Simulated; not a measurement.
# Point defects in WSi2

Start from a 15-atom supercell of WSi2 (space group I4/mmm, No. 139; a = 3.229 Å, c = 7.867 Å) at its relaxed geometry.

One neutral defect a cell, atoms relaxed at fixed cell.

Levels (PAW): PBE (420 eV, no spin-orbit coupling); PBEsol (420 eV, no SOC).

The base cell above is that of PBE; each level relaxes its own structures.

```json
[
 {"case": "Si interstitial (started 1.75 Å in PBE's cell, 1.73 Å in PBEsol's, from the nearest host atom)", "pressure, PBE": "24.0 GPa", "pressure, PBEsol": "25.1 GPa"},
 {"case": "W vacancy", "pressure, PBE": "-3.0 GPa", "pressure, PBEsol": "-3.3 GPa"},
 {"case": "W interstitial (started 1.75 Å in PBE's cell, 1.73 Å in PBEsol's, from the nearest host atom)", "pressure, PBE": "32.6 GPa", "pressure, PBEsol": "34.0 GPa"}
]
```

The two levels differ by at most about 1.5 GPa. They put the cases in the same order.

In so small a cell the defect repeats every few ångströms: this is an ordered compound, not a dilute defect. The final runs are not spin-polarised.
